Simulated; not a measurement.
Start of a relaxation of fcc Pt (0 0 1) on silicon (0 0 1) (film strained to the substrate, faces as cut), prepared with a machine-learned potential:

```
CELL_PARAMETERS angstrom
      3.86787     0.00000     0.01843
      0.00000     3.86787    -0.02682
      1.75487    -1.49853    28.66085
ATOMIC_POSITIONS crystal
  Si 0.96413 0.97766 0.07682
  Si 0.48651 0.90363 0.02838
  Si 0.42766 0.53013 0.17164
  Si 0.94935 0.50082 0.12392
  Si 0.88345 0.07911 0.26754
  Si 0.40639 0.05376 0.21952
  Si 0.33395 0.61890 0.36364
  Si 0.85870 0.60048 0.31564
  Si 0.78037 0.15403 0.45927
  Si 0.30597 0.13792 0.41158
  Si 0.22413 0.68026 0.55525
  Si 0.74923 0.67319 0.50636
  Pt 0.15649 0.73143 0.68191
  Pt 0.65643 0.23137 0.68161
  Pt 0.69693 0.70087 0.60744
  Pt 0.19825 0.20051 0.60491
  Pt 0.08011 0.79990 0.82856
  Pt 0.58010 0.29986 0.82845
  Pt 0.61798 0.76419 0.75523
  Pt 0.11811 0.26412 0.75528
  Pt 0.01091 0.87628 0.97611
  Pt 0.50910 0.38009 0.97892
  Pt 0.54426 0.83740 0.90183
  Pt 0.04398 0.33811 0.90219
```

All values below come from PBE (plane waves to 420 eV, PAW). No spin–orbit coupling; the runs are not spin-polarised. Its k-point mesh 8×8×1, Fermi–Dirac width 0.05 eV.

Held fixed: cell quantities a, b, gamma; free forces relaxed under 0.04 eV/Å.

What does it relax into, and how much energy is released?

The energy falls by 0.139 eV, and the end has space group P1.

```
CELL_PARAMETERS angstrom
      3.86786     0.00002     0.02120
      0.00008     3.86773    -0.04273
      1.77669    -1.61816    28.39536
ATOMIC_POSITIONS crystal
  Si 0.96545 0.94835 0.07580
  Si 0.48955 0.92329 0.02747
  Si 0.41830 0.49650 0.17126
  Si 0.94224 0.47216 0.12324
  Si 0.87026 0.04483 0.26766
  Si 0.39432 0.02062 0.21943
  Si 0.32215 0.59278 0.36407
  Si 0.84623 0.56889 0.31583
  Si 0.77396 0.14029 0.46026
  Si 0.29799 0.11675 0.41224
  Si 0.22563 0.68708 0.55603
  Si 0.74984 0.66389 0.50770
  Pt 0.16206 0.74994 0.68231
  Pt 0.66115 0.25079 0.68409
  Pt 0.69929 0.71342 0.60868
  Pt 0.20033 0.21231 0.60653
  Pt 0.08840 0.82337 0.82888
  Pt 0.58945 0.32228 0.82678
  Pt 0.62562 0.78600 0.75462
  Pt 0.12455 0.28710 0.75672
  Pt 0.01566 0.89683 0.97482
  Pt 0.51457 0.39796 0.97697
  Pt 0.55231 0.85971 0.90119
  Pt 0.05319 0.35886 0.89942
```
